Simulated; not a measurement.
System: interstitial H in K2GeF6 (P-3m1) (charge state +1). All values below come from PBE, PAW (plane waves to 420 eV).

Cell of 72 host sites held at the relaxed PBE lattice; the Γ point alone; Fermi-Dirac width 0.01 eV, spin-restricted; finite-size errors left in. Energies are static. The charge state is imposed; whether it is stable for some Fermi level was not computed. Sites that were not tried may lie lower.

Barriers: single points on a 2×2×2 k-point mesh shifted by half a step along c at the bands' geometries.

The step: a concerted move, in which H travels most. Atoms about the jump, Cartesian Å from the middle of the jump, before and after:

```csv
atom,x0,y0,z0,x1,y1,z1
H1,-0.52,0.00,0.00,0.52,0.00,0.00
F2,-0.08,-0.36,0.99,0.08,-0.36,0.99
F3,1.49,0.25,-1.41,1.06,0.20,-1.00
F4,-1.06,0.20,-1.00,-1.49,0.25,-1.41
Ge5,0.16,0.95,-2.44,-0.16,0.95,-2.44
F6,1.25,1.86,1.45,1.33,1.87,1.41
F7,-1.33,1.87,1.41,-1.25,1.86,1.45
Ge8,-0.06,1.08,2.43,0.06,1.08,2.43
K9,0.08,-2.63,-1.12,-0.08,-2.63,-1.12
F10,0.19,2.47,-1.45,-0.19,2.47,-1.45
```

### Question
Give the saddle-point geometry and the barrier.

### Answer

```csv
atom,x,y,z
H1,0.00,-0.04,0.07
F2,0.00,-0.47,0.95
F3,1.24,0.25,-1.19
F4,-1.25,0.26,-1.19
Ge5,0.00,0.95,-2.39
F6,1.27,1.84,1.48
F7,-1.27,1.84,1.48
Ge8,0.00,1.13,2.54
K9,0.00,-2.62,-1.16
F10,0.00,2.52,-1.46
```
It lies 0.23 eV above the start and 0.23 eV above the end. The saddle point's order was not checked, and it lies on a symmetry element of the cell, where a band can be held.
